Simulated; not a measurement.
For CsCl-type AlIr (cell taken from a computed entry), PBE (plane waves, PAW) gives:

- lattice constant a = 3.015 Å
- cohesive energy = 6.31 eV/atom

### Question
What does r²SCAN+rVV10 (PAW) give for the same quantities?

### Answer

- lattice constant a: 2.986 Å (shrinks by 1.0 %)
- cohesive energy: 6.69 eV/atom (grows by 0.38 eV/atom)

Changes are worked out from the printed values.

Unless a cell is named, each level is at its own relaxed cell (PBE 13.71, r²SCAN+rVV10 13.31 Å³/atom).

Levels without +SOC leave out spin–orbit coupling, which shifts energies and cells of such heavy elements.

Caveats: the relaxation could not lower the start's symmetry, so the cell can be a saddle point above a distorted one (PBE, r²SCAN+rVV10). The program's density-functional and Hartree–Fock values are scalar-relativistic unless marked +SOC, with PAW data made under PBE.
